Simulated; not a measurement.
Start from As in the A7 type structure (space group R-3m, No. 166; a = 3.759 Å, c = 10.735 Å (hexagonal axes); layered).

The other end (x = 1) is Bi (space group R-3m, No. 166; layered): 35.50 Å³/atom, gap zero.

Computed with Kohn–Sham DFT with the r2SCAN+rVV10 functional, run with PAW and 500 eV plane waves, no SOC, earlier PAW set.

Base values:

```
Quantity                         Value
-----------------------------  -------
Shortest interatomic distance  2.516 Å
```

Modification: a fraction x = 0.625 of the As sites is given to Bi, ordered in a cell of 8 atoms (starting symmetry Cm) and fully relaxed.

Starting cell:

```
CELL_PARAMETERS angstrom
     -2.09674     3.63167     0.00000
     -4.19349    -4.84222    -3.99182
     -2.09674    -1.21056     7.98364
ATOMIC_POSITIONS crystal
  Bi 0.94351 0.88702 0.28244
  As 0.69351 0.38702 0.53244
  Bi 0.44351 0.88702 0.78244
  Bi 0.19351 0.38702 0.03244
  Bi 0.80649 0.61298 0.96756
  As 0.55649 0.11298 0.21756
  Bi 0.30649 0.61298 0.46756
  As 0.05649 0.11298 0.71756
```

Q: What does the calculation give for the shortest interatomic distance, deviation of the volume from the linear and mixing energy after the change?

A: The shortest interatomic distance shrinks by 0.039 Å (2.516 Å → 2.477 Å); the deviation of the volume from the linear (Vegard-type) interpolation amounts to +0.7 %; the mixing energy is +0.03 eV/atom (to 0.01 eV only: unlike meshes or grids).

Each cell is one ordered arrangement of few atoms, which overstates ordering effects compared with a random alloy. With Bi present, leaving out spin-orbit coupling can change the band edges. No phonon test of stability was made. All final runs are without spin polarisation. A zero or small gap of Bi5As3 can be the functional's error rather than a property of the material.
